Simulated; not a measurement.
**AlB2: isotropic strain +4.33 %**

The parent structure is AlB₂ (space group P6/mmm, No. 191; a = 2.997 Å, c = 3.266 Å; relaxed with 0.1 eV smearing).

Now apply this change: an isotropic linear strain of +4.33 %, atoms relaxed at fixed cell.

The values are results of PBEsol (plane waves to 420 eV, PAW, no spin-orbit coupling), not measurements. k-mesh 22×22×18 (Γ-centred); smearing 0.1 eV (Fermi–Dirac).

The volume per atom rises by 1.15 Å³ (8.47 Å³ → 9.62 Å³) and the space group remains P6/mmm (No. 191). The energy rises by 78 meV/atom and the pressure (mean of the normal stresses, compression positive) goes from zero to -19.6 GPa. The band gap remains zero.

Cost of the whole job for the changed cell (relaxation, final SCF and bands): roughly 15 core-seconds.

Whether these cells are dynamically stable was not tested. All final runs are without spin polarisation. An odd electron count without spin: AlB2.

The program is an electronic-structure code.
